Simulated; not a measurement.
A computed series for NaI: response to strain

The reference is NaI in the rock salt structure (space group Fm-3m, No. 225).

```
CELL_PARAMETERS angstrom
      0.00000     3.20105     3.20105
      3.20105     0.00000     3.20105
      3.20105     3.20105     0.00000
ATOMIC_POSITIONS crystal
  Na 0.00000 0.00000 0.00000
  I  0.50000 0.50000 0.50000
```

Cartesian axes are those of the cell as printed.

Strains are applied to the cell and any free atomic positions relax; under biaxial strain the out-of-plane vector relaxes too.

Level of theory: PBEsol, no SOC.

Notes on the quantities. pressure: mean of the normal stresses, compression positive; energy relative to the base: free energy F.

| change | pressure | energy relative to the base | out-of-plane strain | band gap | electron mass |
|---|---|---|---|---|---|
| base | 0.1 kbar | 0 meV/atom | – | 3.60 eV | 0.26 mₑ (at Γ) |
| biaxial strain −2.50 %, plane normal [111], relaxed out of plane | 4.9 kbar | +3.7 meV/atom | +2.42 % | 3.57 eV | 0.24 mₑ out of plane, 0.26 mₑ in plane (at Γ) |
| biaxial strain −2.08 %, plane normal [111], relaxed out of plane | 4.0 kbar | +2.5 meV/atom | +2.02 % | 3.58 eV | 0.24 mₑ out of plane, 0.26 mₑ in plane (at Γ) |
| biaxial strain −1.67 %, plane normal [111], relaxed out of plane | 3.2 kbar | +1.6 meV/atom | +1.63 % | 3.58 eV | – |
| biaxial strain −1.25 %, plane normal [111], relaxed out of plane | 2.4 kbar | +0.9 meV/atom | +1.23 % | 3.59 eV | 0.26 mₑ (at Γ) |
| biaxial strain −0.42 %, plane normal [111], relaxed out of plane | 0.8 kbar | +0.1 meV/atom | +0.43 % | 3.59 eV | 0.26 mₑ (at Γ) |
| biaxial strain +0.83 %, plane normal [111], relaxed out of plane | -1.4 kbar | +0.4 meV/atom | -0.77 % | 3.52 eV | 0.26 mₑ (at Γ) |
| biaxial strain +1.25 %, plane normal [111], relaxed out of plane | -2.1 kbar | +0.8 meV/atom | -1.17 % | 3.49 eV | 0.26 mₑ (at Γ) |
| biaxial strain +1.67 %, plane normal [111], relaxed out of plane | -2.8 kbar | +1.4 meV/atom | -1.58 % | 3.45 eV | 0.26 mₑ (at Γ) |
| biaxial strain +2.08 %, plane normal [111], relaxed out of plane | -3.4 kbar | +2.2 meV/atom | -1.98 % | 3.42 eV | – |

Spin-orbit coupling, missing from the scalar runs, can matter with I. Masses are band curvatures over ±0.01 Å⁻¹ around the edge. No phonon test of stability was made.
